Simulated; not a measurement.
A self-consistent single point of Ba₂HfO₄ (I4/mmm, 7 atoms in the cell) with the unnamed code.

Computed with PBEsol, PAW files made with PBE (plane waves; the unnamed code).

The change in words: lattice scaled by 0.98. Reference geometry:
```
CELL_PARAMETERS angstrom
     -2.08030     2.08030     6.77790
      2.08030    -2.08030     6.77790
      2.08030     2.08030    -6.77790
ATOMIC_POSITIONS crystal
  Ba 0.35256 0.35256 0.00000
  Ba 0.64744 0.64744 0.00000
  Hf 0.00000 0.00000 0.00000
  O  0.50000 0.00000 0.50000
  O  0.00000 0.50000 0.50000
  O  0.15461 0.15461 0.00000
  O  0.84539 0.84539 0.00000
```

Reference input (self-consistent single point, DFT, PBEsol, plane waves, PAW files made with PBE): kpoints.mp_grid.grid = 6 6 6; hamiltonian.xc = pbesol; hamiltonian.pseudopotentials = {kind: paw} (the program's default PAW files); scf.occupations.method = fixed. This run's input differs from it in these lines:

```diff
@@ -3,5 +3,5 @@
   lattice:
-    - [-2.08029500, 2.08029500, 6.77789500]
-    - [2.08029500, -2.08029500, 6.77789500]
-    - [2.08029500, 2.08029500, -6.77789500]
+    - [-2.03868900, 2.03868900, 6.64233700]
+    - [2.03868900, -2.03868900, 6.64233700]
+    - [2.03868900, 2.03868900, -6.64233700]
   atoms:
```

Output, abridged:

```
SCF iter   1: F=—  HF=-29581.364183 eV  |F-HF|=—  |Δ(HF+E_count)|=         —  Δρ=8.94e-2  dr2=7.09e0  ethr=3.10e-3  ⟨swp⟩=4.3  Hψ=4181  notcnv=0  defer=126
all-band conjugate gradients solve this SCF's bands
preconditioner: auto → Resta (q_TF=auto, 2.529 Å⁻¹)
SCF iter   2: F=—  HF=-29579.998569 eV  |F-HF|=—  |Δ(HF+E_count)|=    1.37e0  Δρ=3.22e-2  dr2=1.09e0  ethr=3.10e-3  ⟨swp⟩=2.9  Hψ=2741  notcnv=0  defer=136
   [... lines left out ...]
SCF iter   7: F=—  HF=-29579.849159 eV  |F-HF|=—  |Δ(HF+E_count)|=   4.35e-4  Δρ=4.42e-4  dr2=2.35e-4  ethr=9.28e-7  ⟨swp⟩=2.0  Hψ=2118  notcnv=0  defer=150
SCF iter   8: F=—  HF=-29579.849237 eV  |F-HF|=—  |Δ(HF+E_count)|=   7.75e-5  Δρ=1.58e-4  dr2=2.97e-5  ethr=3.35e-7  ⟨swp⟩=2.0  Hψ=2057  notcnv=0  defer=109
SCF iter   9: F=—  HF=-29579.849220 eV  |F-HF|=—  |Δ(HF+E_count)|=   1.66e-5  Δρ=3.85e-5  dr2=1.98e-6  ethr=4.25e-8  ⟨swp⟩=2.0  Hψ=1964  notcnv=0  defer=68
SCF iter  10: F=-29579.849222 eV  HF=-29579.849222 eV  |F-HF|=4.26e-8  |Δ(HF+E_count)|=   1.60e-6  Δρ=6.79e-6  dr2=8.07e-8  ethr=1.43e-10  ⟨swp⟩=10.9  Hψ=7982  notcnv=0
SCF 1 converged in 10 iterations: F = -29579.849222 eV  dr2 = 8.07e-8
Free energy (F): -29579.849222 eV
Internal energy: -29579.849222 eV  (E = F + TS)
E sigma→0 (E₀):  -29579.849222 eV
Fermi energy:    10.554060 eV
--- Forces (eV/Å), atoms counted from 1 ---
  atom   1  Ba     0.00000000    -0.00000000    -0.03378435
  atom   2  Ba    -0.00000000    -0.00000000     0.03378435
  atom   3  Hf    -0.00000000     0.00000000    -0.00000000
  atom   4  O      0.00000000     0.00000000     0.00000000
  atom   5  O      0.00000000     0.00000000     0.00000000
  atom   6  O     -0.00000000     0.00000000     0.85399553
  atom   7  O      0.00000000     0.00000000    -0.85399553
--- Stress (GPa, compression-positive) ---
        6.386606      -0.000000      -0.000000
       -0.000000       6.386606       0.000000
       -0.000000      -0.000000       6.233293
  P = ⅓ Tr σ = 6.3355 GPa (63.355 kbar)
  The stress holds the Pulay correction. Without it, at fixed plane waves, as pw.x and ABINIT print it: P = 5.9909 GPa
```

The run converged in 10 iterations. Against the reference run the free energy goes up by 11.5 meV/atom, the pressure goes from -2.13 to 6.34 GPa, the largest force goes from 0.285 to 0.854 eV/Å and the gap on the mesh goes from 3.344 to 3.263 eV.

The starting cell comes from a database of computed structures (which also holds hypothetical and non-ambient phases and stackings), without a prior relaxation at this level. For this run, on top of that: lattice scaled by 0.98. Spin-orbit coupling is off. With a pressure of about 6 GPa the cell is away from its equilibrium volume at this level. The unnamed code's pressure includes its estimate of the finite-basis (Pulay) stress.

Keys are those of the unnamed code.
